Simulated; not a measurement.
Start from Sb2Te3 in the Bi2Te3 type structure (space group R-3m, No. 166).

```yaml
crystal:
  lattice:
    - [2.13805, 1.23440, 9.94161]
    - [-2.13805, 1.23440, 9.94161]
    - [0.00000, -2.46881, 9.94161]
  atoms:
    - { symbol: Sb, position: [0.39906, 0.39906, 0.39906] }
    - { symbol: Sb, position: [0.60094, 0.60094, 0.60094] }
    - { symbol: Te, position: [0.00000, 0.00000, 0.00000] }
    - { symbol: Te, position: [0.21017, 0.21017, 0.21017] }
    - { symbol: Te, position: [0.78983, 0.78983, 0.78983] }
```

The other end (x = 1) is Bi2Te3 (space group R-3m, No. 166): 33.66 Å³/atom, gap 0.26 eV.

Computed with an electronic-structure code, PBE-D3(BJ), PAW, cutoff 420 eV, spin-orbit coupling left out.

Bi replaces a fraction x of Sb; each row is one arrangement (x, atoms in the cell, starting space group or random), fully relaxed.

One change was made to it. Results:

```csv
quantity,base,after
deviation of the volume from the linear (Vegard-type) interpolation,–,0.0 %
shortest interatomic distance,3.005 Å,2.981 Å
```

**Question.** Name the change that was made.
(A) x(Bi) = 0.5, 10 atoms, P2_1/m
(B) x(Bi) = 0.25, 10 atoms, R3m
(C) x(Bi) = 0.75, 10 atoms, Pm
(D) x(Bi) = 0.5, 10 atoms, R-3m (arrangement A)

**Answer.** C, x(Bi) = 0.75, 10 atoms, Pm. For comparison, the shortest interatomic distance in the other runs: x(Bi) = 0.5, 10 atoms, P2_1/m gives 2.955 Å; x(Bi) = 0.25, 10 atoms, R3m gives 3.006 Å; x(Bi) = 0.5, 10 atoms, R-3m (arrangement A) gives 3.012 Å.

Each cell is one ordered arrangement of few atoms, which overstates ordering effects compared with a random alloy. Spin-orbit coupling, missing from the scalar runs, can matter with Bi, Sb and Te. Whether these cells are dynamically stable was not tested. All final runs are without spin polarisation. A zero or small gap of Bi3SbTe6, Sb2Te3, Bi2Te3 and BiSbTe3 can be the functional's error rather than a property of the material.
